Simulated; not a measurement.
The parent structure is BaTiO3 (space group P4mm, No. 99; a = 3.985 Å, c = 4.204 Å). Axes: x, y, z lie along a, b, c of the conventional cell.

All numbers come from PBE, no SOC, earlier PAW set.

Strains are applied to the cell and any free atomic positions relax; under biaxial strain the out-of-plane vector relaxes too.

One change was made to it. Results:

The energy grows by 3.6 meV/atom; the pressure (mean of the normal stresses, compression positive) goes from zero to 2.01 GPa; the smallest direct gap goes up by 0.15 eV, from 2.39 eV to 2.54 eV.

Question: Which of these changes matches the shifts?
A. tensor shear ε_yz = −2.49 %
B. biaxial strain −1.04 %, plane normal [001], relaxed out of plane
C. isotropic strain −2.90 %
D. biaxial strain −1.40 %, plane normal [001], relaxed out of plane
E. biaxial strain −2.04 %, plane normal [001], relaxed out of plane

Answer: D, biaxial strain −1.40 %, plane normal [001], relaxed out of plane. For comparison, the energy relative to the base in the other runs: tensor shear ε_yz = −2.49 % gives +6.9 meV/atom; isotropic strain −2.90 % gives +45 meV/atom; biaxial strain −1.04 %, plane normal [001], relaxed out of plane gives +2.0 meV/atom; biaxial strain −2.04 %, plane normal [001], relaxed out of plane gives +7.5 meV/atom.

No phonon test of stability was made. The final runs are not spin-polarised.
